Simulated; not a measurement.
What uniaxial strain ε_xx = −1.09 % does to InP

Consider InP in the zinc blende structure (space group F-43m, No. 216; a = 5.960 Å). Axes: x, y, z lie along the cube axes.

Perturbation: the cell is compressed by 1.09 % along x with no lateral relaxation, atoms relaxed at fixed cell.

Calculations: PBE (PAW, no spin-orbit coupling), earlier PAW set. Settings: 10×10×10 k-points, 0.05 eV Fermi–Dirac smearing.

The volume per atom shrinks by 0.29 Å³ to 26.17 Å³ and the space group goes from F-43m (No. 216) to I-4m2 (No. 119). The shortest interatomic distance falls by 0.0093 Å to 2.571 Å and the energy grows by 0.9 meV/atom. The pressure (mean of the normal stresses, compression positive) goes from zero to 0.66 GPa and the band gap grows by 0.03 eV, from 0.44 eV to 0.47 eV. The gap character is still direct at Γ and the electron mass (principal values) goes from 0.037 mₑ (at Γ) to 0.039, 0.042, 0.042 mₑ (at Γ). The valence-band top at Γ (three highest levels, from the VBM) goes from 0.00, 0.00, 0.00 eV to 0.00, -0.05, -0.05 eV and the valley order (the lowest conduction-band minima on the path, energy above the VBM, named in the base's zone) changes from Γ 0.44 eV; L along ⟨111⟩ 1.38 eV; X along ⟨100⟩ 1.85 eV to Γ 0.47 eV; L along [1-1-1] 1.37 eV; X along [100] 1.76 eV; X along [001] 1.82 eV. The stress (xx, yy, zz, yz, xz, xy; compression positive) amounts to (0.96, 0.52, 0.52, 0.00, 0.00, 0.00) GPa.

Cost of the whole job for the changed cell (relaxation, final SCF and bands): roughly 19 core-seconds.

Masses are band curvatures over ±0.01 Å⁻¹ around the edge. One number stands for values within 4 % of each other. Stability against distortions was not tested. k-point labels follow each cell's own Brillouin zone.
